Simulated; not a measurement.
Model: beta-cristobalite SiO2(100) with geminal silanols, 2x2 cell, lowest Si atoms H-capped and held; cell 10.3 x 10.3 Å; in-plane lattice constant set by hand; about 5 Å thick over the host's atoms, 20 atoms held. All values below come from PBE-D3(BJ) (plane waves to 420 eV, PAW). Sampling: 1x1x1 k points. The slab states were run without spin polarisation. A thicker slab, a larger cell or a denser mesh can move such energies by a tenth of an eV or more. Energies are static: no zero-point or thermal part. Each state was relaxed from one prepared geometry.

One H2O a cell is brought to the surface left by an earlier step (the surface fragment of SiHCl3 exchanges a second ligand with a neighbouring O-H group), after HCl has left. Relaxed result near the molecule:

```csv
atom,x (Å),y (Å),z (Å)
Si(1),0.185,5.507,5.748
Si(3),5.321,5.513,5.730
H(37),1.541,9.436,7.023
O(40),1.557,5.113,6.541
O(42),-0.972,5.824,6.857
H(43),-1.919,5.653,6.644
O(50),4.114,5.840,6.761
Si(a0),2.706,5.640,7.558
Cl(a3),2.240,7.539,8.286
H(a4),2.900,4.732,8.695
O(c0),0.109,5.140,9.417
H(c1),0.114,5.926,9.984
H(c2),-0.396,5.418,8.624
```

Q: What is the adsorption energy against the free H2O and the slab before, and how much of it is dispersion?

A: -0.31 eV (negative: bound); the D3 term gives -0.10 eV of it. Its closest contacts to the rest of the cell: H(c2)...O(42) 1.90 Å, H(c2)...H(43) 2.51 Å, O(c0)...O(42) 2.86 Å.

The cristobalite slab is an idealised model of a hydroxylated silica surface, not a relaxed bulk phase.
